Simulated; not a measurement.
# Rb, response to strain

Consider Rb in the bcc (W type) structure (space group Im-3m, No. 229; relaxed with 0.1 eV smearing).

Rb is taken in the cubic space group Im-3m (No. 229), the bcc (W type) structure, Pearson symbol cI2. Cell: a = b = c = 5.675 Å, α = β = γ = 90.00°. Rb on 2a is coordinated by 8 Rb at 4.915 Å and 6 Rb at 5.675 Å. (Neighbours: up to the widest gap in distance over summed covalent radii, below 1.35, at either atom.)
(The calculation used a cell of 1 atom; values per cell refer to that cell.)

Strains are applied to the cell and any free atomic positions relax.

Computed with PBE, no SOC.

Notes on the quantities. energy relative to the base: free energy F.

```csv
isotropic strain (%),energy relative to the base (meV/atom)
-3,6.7
-2.5,4.6
-1.5,1.6
-1,0.7
0,0.0
1.5,1.6
2,2.8
2.5,?
3,6.0
```

Task: Fit ΔE = Aε² + Bε³ (ε in %) to the rows shown and predict the withheld row.

Result: Least squares on the printed values gives A = 0.707 and B = -0.012 meV/atom (largest residual 0.1 meV/atom); this predicts 4.2 meV/atom, and the run gives 4.2 meV/atom, in agreement.

Stability against distortions was not tested. All final runs are without spin polarisation.
